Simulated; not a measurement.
Structure of molten Ge₁₂Ti₁₀O₄₄ (periodic cell): The frame is taken from the liquid, at a set temperature of 2600 K (mean kinetic temperature of the stretch 2462 K), run with the CHGNet potential and a short-range wall. O atoms were pushed apart under 1.9 Å during the dynamics, to hinder bonds among them. The volume is set by the preparation, not predicted. It is a model cell: composition and starting density were chosen by hand, and all elements were melted together. Levels lie close to the Fermi energy in this frame, and no moments were tried. The stretch lasted under a few ps.

```
CELL_PARAMETERS angstrom
      9.62876     0.00000     0.00000
      0.00000     9.62876     0.00000
      0.00000     0.00000     9.62876
ATOMIC_POSITIONS crystal
  Ge 0.25535 0.02573 0.77040
  Ge 0.83672 0.15897 0.71821
  Ge 0.13345 0.43495 0.73205
  Ge 0.08595 0.74685 0.76658
  Ge 0.82727 0.53610 0.54009
  Ge 0.37581 0.40252 0.28230
  Ge 0.70696 0.24175 0.00515
  Ge 0.88941 0.41727 0.19735
  Ge 0.08423 0.04563 0.20394
  Ge 0.86868 0.82202 0.34500
  Ge 0.31174 0.57445 0.55137
  Ge 0.73308 0.95332 0.93644
  Ti 0.51979 0.99852 0.30200
  Ti 0.60618 0.67190 0.11226
  Ti 0.36245 0.21386 0.99979
  Ti 0.05111 0.74857 0.08670
  Ti 0.81166 0.24102 0.42272
  Ti 0.09778 0.28330 0.97639
  Ti 0.60103 0.66622 0.76094
  Ti 0.35167 0.51854 0.98855
  Ti 0.53202 0.03498 0.68654
  Ti 0.16073 0.92242 0.49123
  O  0.97266 0.97107 0.39044
  O  0.24039 0.06649 0.54991
  O  0.66097 0.14936 0.35010
  O  0.95087 0.41571 0.37154
  O  0.67352 0.40799 0.44601
  O  0.20862 0.40681 0.56687
  O  0.02941 0.20698 0.15825
  O  0.46109 0.54301 0.13963
  O  0.32650 0.56135 0.36723
  O  0.24502 0.38628 0.10762
  O  0.36755 0.16688 0.71782
  O  0.62147 0.86918 0.73454
  O  0.82081 0.69876 0.46486
  O  0.03363 0.93663 0.07950
  O  0.77378 0.25525 0.16405
  O  0.75110 0.56259 0.15533
  O  0.20681 0.10240 0.94490
  O  0.72555 0.77196 0.95715
  O  0.39680 0.14132 0.18201
  O  0.48964 0.82199 0.21299
  O  0.87840 0.98038 0.82525
  O  0.56646 0.32048 0.95217
  O  0.77606 0.55569 0.72986
  O  0.39765 0.93918 0.83362
  O  0.00281 0.64628 0.91209
  O  0.86220 0.25817 0.89494
  O  0.99074 0.44224 0.07346
  O  0.51325 0.64798 0.93404
  O  0.11538 0.90826 0.72733
  O  0.48380 0.59191 0.62503
  O  0.21816 0.68538 0.06175
  O  0.67216 0.06940 0.04812
  O  0.00731 0.61025 0.62748
  O  0.57092 0.98595 0.48188
  O  0.26644 0.76660 0.51444
  O  0.81898 0.32601 0.63109
  O  0.22677 0.96195 0.30124
  O  0.28483 0.33095 0.86880
  O  0.04458 0.27573 0.77474
  O  0.86683 0.10279 0.54237
  O  0.99551 0.66518 0.24331
  O  0.23818 0.59631 0.77741
  O  0.75165 0.89486 0.25809
  O  0.64470 0.09841 0.81558
```

The numbers are results of PBE, scalar-relativistic without spin-orbit coupling (plane waves to 420 eV, PAW), not measurements. Sampling: the zone centre alone; Fermi-Dirac width 0.1 eV; no spin polarisation. One k-point is coarse where levels lie close to the Fermi energy, as here: forces can move by some tenths of an eV/Å on a denser mesh.

Problem. What static pressure (without the ions' kinetic part) does the frame have on this sampling and cutoff?

Solution. 0.25 GPa

Problem. Which atoms bear the largest forces, and how large is the r.m.s. force component?

Solution. Ge4 (9.95 eV/Å along [-0.30, -0.93, 0.21]), O49 (8.88 eV/Å along [0.62, -0.02, -0.79]), Ge8 (7.38 eV/Å along [-0.79, 0.11, 0.61]), O65 (6.65 eV/Å along [-0.76, 0.29, -0.58]), O37 (6.39 eV/Å along [0.43, 0.55, 0.72]), O44 (5.85 eV/Å along [-0.96, 0.26, -0.06]), Ge10 (5.66 eV/Å along [0.74, -0.63, 0.23]), Ge12 (4.79 eV/Å along [0.26, -0.67, -0.70]). The r.m.s. component is 2.00 eV/Å.
